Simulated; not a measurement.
NaBr, pressure series

Start from NaBr in the rock salt structure (space group Fm-3m, No. 225; a = 6.0360 Å).

Cell and atoms are relaxed at each pressure.

Method: PBE (PAW, spin-orbit coupling left out).

Notes on the quantities. hole mass: degenerate bands, along [100].

| case | hole mass | band gap | density |
|---|---|---|---|
| base | 0.50, 2.3, 2.3 mₑ (at Γ) | 4.07 eV | 3.11 g/cm³ |
| pressure −2 GPa | 0.58, 2.8, 2.8 mₑ (at Γ) | 3.71 eV | 2.69 g/cm³ |
| pressure −1 GPa | 0.53, 2.5, 2.5 mₑ (at Γ) | 3.91 eV | 2.93 g/cm³ |
| pressure 1.8 GPa | 0.46, 2.1, 2.1 mₑ (at Γ) | 4.30 eV | 3.36 g/cm³ |
| pressure 4.2 GPa | 0.43, 1.9, 1.9 mₑ (at Γ) | 4.55 eV | 3.62 g/cm³ |
| pressure 9 GPa | 0.39, 1.7, 1.7 mₑ (at Γ) | 4.95 eV | 4.01 g/cm³ |
| pressure 18 GPa | 0.36, 1.4, 1.4 mₑ (at Γ) | 5.54 eV | 4.55 g/cm³ |
| pressure 30 GPa | ___ | ___ | ___ |
| pressure 45 GPa | 0.31, 1.1, 1.1 mₑ (at Γ) | 5.48 eV | 5.60 g/cm³ |
| pressure 60 GPa | 0.30, 0.99, 0.99 mₑ (at Γ) | 5.10 eV | 6.03 g/cm³ |

### Question
What belongs in the blanks?

### Answer

- pressure 30 GPa, hole mass: 0.33, 1.2, 1.2 mₑ (at Γ)
- pressure 30 GPa, band gap: 5.90 eV
- pressure 30 GPa, density: 5.08 g/cm³

Load acts through the strain it causes; cell and atoms are relaxed under it. Masses are band curvatures over ±0.01 Å⁻¹ around the edge. Stability against distortions was not tested. Competing high-pressure phases were not computed.
